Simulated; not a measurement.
ZnSnP2 (I-42d, No. 122, 8 atoms in the cell; start mp-4175), treated with r²SCAN (plane waves, PAW).

Numerical settings: plane-wave cutoff 560 eV, 8×8×8 k mesh, Fermi–Dirac smearing 0.01 eV, scalar-relativistic PAW data made under PBE.

Cell (relaxed at this level):

SnZnP₂ has the tetragonal space group I-42d (No. 122), the chalcopyrite structure, Pearson symbol tI16. Conventional cell: a = 5.651 Å, b = 5.651 Å, c = 11.327 Å, α = 90.00°, β = 90.00°, γ = 90.00°. Zn on 4a sees 4 P at 2.380 Å (tetrahedral). Sn on 4b has 4 P at 2.522 Å (tetrahedral). P on 8d is coordinated by 2 Zn at 2.380 Å and 2 Sn at 2.522 Å (tetrahedral). (Neighbours: up to the widest gap in distance over summed covalent radii, below 1.35, at either atom; cation-cation and far metal-metal contacts left out.)
(The calculation used a cell of 8 atoms; values per cell refer to that cell.)

What does this level give for the band gap and bulk modulus?


- band gap: 1.24 eV (on the SCF k mesh)
- bulk modulus: 73.4 GPa

Note: the relaxation could not lower the start's symmetry, so the cell can be a saddle point above a distorted one; the bulk modulus is −V dP/dV from two relaxed cells at ±2 % in volume.

Spin–orbit coupling is not included.

Computed values are for the static lattice.

A start named mp-… is a Materials Project structure, which need not be a measured phase.
